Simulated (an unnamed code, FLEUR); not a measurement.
A FLEUR input for a self-consistent single point of Mg6ZnB (Amm2, 8 atoms in the cell) (DFT, PBEsol, all-electron FLAPW (FLEUR), scalar-relativistic valence):

Input of the input generator:

```
Mg6ZnB
&input film=f /
3.8856000000 0.0000000000 0.0000000000
0.0000000000 4.0472450000 4.8849450000
0.0000000000 -4.0472450000 4.8849450000
1.8897261246
1.0 1.0 1.0

8
12 0.5000000000 0.9535100000 0.3102100000
12 0.5000000000 0.3102100000 0.9535100000
12 0.5000000000 0.8725100000 0.8725100000
12 0.0000000000 0.6167400000 0.1536800000
12 0.0000000000 0.1536800000 0.6167400000
12 0.0000000000 0.6403600000 0.6403600000
30 0.5000000000 0.4296400000 0.4296400000
5 -0.0000000000 0.0233700000 0.0233700000

&comp jspins=1 /
&exco xctyp='PBEs' /
&kpt div1=5 div2=3 div3=3 /
&end /
```

```xml
<?xml version="1.0" encoding="UTF-8" standalone="no"?>
<fleurInput fleurInputVersion="0.39">
   <comment>
      Mg6ZnB                                                                                              
   </comment>
   <calculationSetup>
      <cutoffs Kmax="4.4" Gmax="13.2" GmaxXC="13.2" numbands="0"/>
      <scfLoop itmax="80" minDistance="0.00001" maxIterBroyd="40" imix="Anderson" alpha="0.05" precondParam="0.0" spinf="2.0"/>
      <coreElectrons ctail="T" frcor="F" kcrel="0" coretail_lmax="0"/>
      <xcFunctional name="PBEs" relativisticCorrections="F"/>
      <magnetism jspins="1"/>
      <soc l_soc="F" theta="0.0" phi="0.0" spav="F"/>
      <expertModes spex="0" secvar="F"/>
      <geometryOptimization l_f="T" forcealpha="1.0" forcemix="BFGS" epsdisp="0.00001" epsforce="0.00001"/>
      <ldaU l_linMix="F" mixParam="0.05" spinf="1.0"/>
   </calculationSetup>
   <cell>
      <bzIntegration valenceElectrons="75.0" mode="hist" fermiSmearingEnergy="0.00367493">
         <kPointListSelection listName="default-1"/>
         <!-- k-points included here -->
         <xi:include xmlns:xi="http://www.w3.org/2001/XInclude" href="kpts.xml"> </xi:include>
      </bzIntegration>
      <!-- symmetry operations included here -->
      <xi:include xmlns:xi="http://www.w3.org/2001/XInclude" href="sym.xml"> </xi:include>
      <bulkLattice scale="1.0">
         <bravaisMatrix>
            <row-1>    7.3427198297457599     0.0000000000000000     0.0000000000000000</row-1>
            <row-2>    0.0000000000000000     7.6481846091567274     9.2312081837341466</row-2>
            <row-3>    0.0000000000000000    -7.6481846091567274     9.2312081837341466</row-3>
         </bravaisMatrix>
      </bulkLattice>
   </cell>
   <atomSpecies>
      <species name="Magnesium (Mg)" element="Mg" atomicNumber="12">
         <mtSphere radius="2.26" gridPoints="797" logIncrement="0.014"/>
         <atomicCutoffs lmax="10" lnonsphr="8"/>
         <electronConfig flipSpins="F">
            <coreConfig>(1s1/2)</coreConfig>
            <valenceConfig>(2s1/2) (2p1/2) (2p3/2) (3s1/2)</valenceConfig>
         </electronConfig>
         <energyParameters s="3" p="3" d="3" f="4"/>
         <lo type="SCLO" l="0" n="2" eDeriv="0"/>
         <lo type="SCLO" l="1" n="2" eDeriv="0"/>
      </species>
      <species name="Zinc (Zn)" element="Zn" atomicNumber="30">
         <mtSphere radius="2.47" gridPoints="869" logIncrement="0.014"/>
         <atomicCutoffs lmax="10" lnonsphr="8"/>
         <electronConfig flipSpins="F">
            <coreConfig>(1s1/2) (2s1/2) (2p1/2) (2p3/2) (3s1/2) (3p1/2) (3p3/2)</coreConfig>
            <valenceConfig>(4s1/2) (3d3/2) (3d5/2)</valenceConfig>
         </electronConfig>
         <energyParameters s="4" p="4" d="3" f="4"/>
         <lo type="HELO" l="2" n="4" eDeriv="0"/>
      </species>
      <species name="Boron (B)" element="B" atomicNumber="5">
         <mtSphere radius="1.96" gridPoints="691" logIncrement="0.015"/>
         <atomicCutoffs lmax="8" lnonsphr="6"/>
         <electronConfig flipSpins="F">
            <coreConfig>(1s1/2)</coreConfig>
            <valenceConfig>(2s1/2) (2p1/2) (2p3/2)</valenceConfig>
            <stateOccupation state="(2p1/2)" spinUp="0.1666666666667" spinDown="0.1666666666667"/>
            <stateOccupation state="(2p3/2)" spinUp="0.3333333333333" spinDown="0.3333333333333"/>
         </electronConfig>
         <energyParameters s="2" p="2" d="3" f="4"/>
      </species>
   </atomSpecies>
   <atomGroups>
      <atomGroup species="Magnesium (Mg)">
         <relPos label="                   1">1.000/2.000 -.0464900000 .3102100000</relPos>
         <relPos label="                   2">1.000/2.000 .3102100000 -.0464900000</relPos>
         <force calculate="T" relaxXYZ="TTT"/>
      </atomGroup>
      <atomGroup species="Magnesium (Mg)">
         <relPos label="                   3">1.000/2.000 -.1274900000 -.1274900000</relPos>
         <force calculate="T" relaxXYZ="TTT"/>
      </atomGroup>
      <atomGroup species="Magnesium (Mg)">
         <relPos label="                   4">.0000000000 -.3832600000 .1536800000</relPos>
         <relPos label="                   5">.0000000000 .1536800000 -.3832600000</relPos>
         <force calculate="T" relaxXYZ="TTT"/>
      </atomGroup>
      <atomGroup species="Magnesium (Mg)">
         <relPos label="                   6">.0000000000 -.3596400000 -.3596400000</relPos>
         <force calculate="T" relaxXYZ="TTT"/>
      </atomGroup>
      <atomGroup species="Zinc (Zn)">
         <relPos label="                   7">1.000/2.000 .4296400000 .4296400000</relPos>
         <force calculate="T" relaxXYZ="TTT"/>
      </atomGroup>
      <atomGroup species="Boron (B)">
         <relPos label="                   8">.0000000000 .0233700000 .0233700000</relPos>
         <force calculate="T" relaxXYZ="TTT"/>
      </atomGroup>
   </atomGroups>
   <output dos="F" band="F" slice="F">
      <checks vchk="F" cdinf="F"/>
      <bandDOS minEnergy="-.5*Htr" maxEnergy="0.5*Htr" sigma="0.015" storeEVData="T"/>
      <vacuumDOS vacdos="F" integ="F" star="F" nstars="0" locx1="0.0" locy1="0.0" locx2="0.0" locy2="0.0" nstm="0" tworkf="0.0"/>
      <unfoldingBand unfoldBand="F" supercellX="1" supercellY="1" supercellZ="1"/>
      <plotting iplot="0" polar="F">
         <plot TwoD="T" vec1="  1.0  0.0  0.0" vec2="  0.0  1.0  0.0" vec3="  0.0  0.0  1.0" zero="  0.0  0.0  0.0" file="plot"/>
      </plotting>
      <chargeDensitySlicing numkpt="0" minEigenval="0.0" maxEigenval="0.0" nnne="0" pallst="F"/>
      <specialOutput eonly="F"/>
      <magneticCircularDichroism mcd="F" energyLo="-10.0" energyUp="0.0"/>
   </output>
  <!-- We include the file relax.xml here to enable relaxations (see documentation) -->
  <xi:include xmlns:xi="http://www.w3.org/2001/XInclude" href="relax.xml"> <xi:fallback/> </xi:include>
</fleurInput>
```

Write the same calculation as an input for the unnamed code.

This is the input that was run; spellings and numerical settings could be chosen otherwise.

Unnamed-code input:
```yaml
# Mg6ZnB
crystal:
  lattice:
    - [3.885600, 0.000000, 0.000000]
    - [0.000000, 4.047245, 4.884945]
    - [0.000000, -4.047245, 4.884945]
  atoms:
    - { symbol: Mg, position_ang: [1.942800, 2.603593, 6.173203] }
    - { symbol: Mg, position_ang: [1.942800, -2.603593, 6.173203] }
    - { symbol: Mg, position_ang: [1.942800, -0.000000, 8.524327] }
    - { symbol: Mg, position_ang: [0.000000, 1.874117, 3.763459] }
    - { symbol: Mg, position_ang: [0.000000, -1.874117, 3.763459] }
    - { symbol: Mg, position_ang: [0.000000, 0.000000, 6.256247] }
    - { symbol: Zn, position_ang: [1.942800, -0.000000, 4.197536] }
    - { symbol: B, position_ang: [0.000000, -0.000000, 0.228322] }
kpoints:
  mp_grid:
    grid: [5, 3, 3]
hamiltonian:
  xc: pbesol
  pseudopotentials:
    paw: { folder: ./paw }
    kind: paw
scf:
  occupations:
    method: fermi_dirac
    width: 0.1
output:
  forces: true
  eigenvalues: true
  stress: true
```

Basis settings and potentials, where a program has them, do not carry over. This input uses DFT, PBEsol, plane waves, PAW files made with PBE.

The starting cell comes from a database of computed structures (which also holds hypothetical and non-ambient phases and stackings), without a prior relaxation at this level.
